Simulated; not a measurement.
Start of a relaxation of a bare wurtzite CdSe nanowire along [0001], 12 atoms a period:

```xyz
12
Lattice="15.5000 0.0000 0.0000 0.0000 16.5000 0.0000 0.0000 0.0000 7.1700" Properties=species:S:1:pos:R:3 pbc="T T T"
Cd     5.5550     6.9827     0.0000
Se     5.5550     6.9827     2.6959
Cd     5.5550     9.5173     3.5850
Se     5.5550     9.5173     6.2809
Cd     7.7500     5.7154     3.5850
Se     7.7500     5.7154     6.2809
Cd     7.7500    10.7846     0.0000
Se     7.7500    10.7846     2.6959
Cd     9.9450     6.9827     0.0000
Se     9.9450     6.9827     2.6959
Cd     9.9450     9.5173     3.5850
Se     9.9450     9.5173     6.2809
```

Method: PBE (plane waves to 420 eV, PAW). Mesh 1×1×6. No spin polarisation, so a magnetic state wasn't tested. It repeats along c; a and b span vacuum. An idealised model, cut from the bulk lattice. Values not marked SOC lack spin–orbit coupling. Fermi–Dirac width 0.02 eV. Atoms and the period are free.

**Question.** What does it relax into, and how much energy is released?

**Answer.** The free energy falls by 2.753 eV a period.

```xyz
12
Lattice="15.5000 0.0000 0.0000 0.0000 16.5000 0.0000 0.0000 0.0000 6.8996" Properties=species:S:1:pos:R:3 pbc="T T T"
Cd     6.0073     7.2439     0.0363
Se     5.3796     6.8814     2.5579
Cd     6.0073     9.2561     3.4861
Se     5.3796     9.6186     6.0078
Cd     7.7500     6.2377     3.4861
Se     7.7500     5.5129     6.0077
Cd     7.7500    10.2623     0.0363
Se     7.7500    10.9871     2.5579
Cd     9.4927     7.2439     0.0363
Se    10.1204     6.8814     2.5579
Cd     9.4927     9.2561     3.4861
Se    10.1204     9.6186     6.0078
```
